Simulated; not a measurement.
Bi₄Te₃ (R-3m, No. 166, 7 atoms in the cell; start COD 9011203), treated with PBE-D3(BJ) (PAW).

Numerical settings: plane-wave cutoff 520 eV, 10×10×10 k mesh, Fermi–Dirac smearing 0.01 eV, scalar-relativistic PAW data made under PBE.

Cell (relaxed at this level):

```
CELL_PARAMETERS angstrom
      2.22235     1.28307    13.85252
     -2.22235     1.28307    13.85252
      0.00000    -2.56615    13.85252
ATOMIC_POSITIONS crystal
  Bi 0.71429 0.71429 0.71429
  Bi 0.28571 0.28571 0.28571
  Bi 0.14654 0.14654 0.14654
  Bi 0.85346 0.85346 0.85346
  Te 0.00000 0.00000 0.00000
  Te 0.42214 0.42214 0.42214
  Te 0.57786 0.57786 0.57786
```

Task: Estimate the band gap, smallest direct gap on the k points sampled and direct gap at Γ that the calculation returns.

Result: 
- band gap: 0.03 eV (on the k mesh and points on the symmetry lines; the mesh alone gives 0.10 eV, so the gap may be smaller still or closed between the points sampled)
- smallest direct gap on the k points sampled: 0.10 eV
- direct gap at Γ: 0.91 eV

Note: the relaxation could not lower the start's symmetry, so a distorted cell can lie lower.

Spin–orbit coupling is not included; it can close the smallest gap of 0.03 eV.
